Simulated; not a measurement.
Start from KI in the rock salt structure (space group Fm-3m, No. 225; a = 7.0056 Å). Axes: x, y, z lie along the cube axes.

Computed with PBEsol, no SOC.

Modification: compressive biaxial strain of 1.50 % in the plane normal to [001], as in epitaxy on a mismatched substrate; the out-of-plane cell vector and the atoms relax.

Problem. Estimate the effect on the out-of-plane strain.

Solution. The out-of-plane strain amounts to +0.37 %.

No phonon test of stability was made.
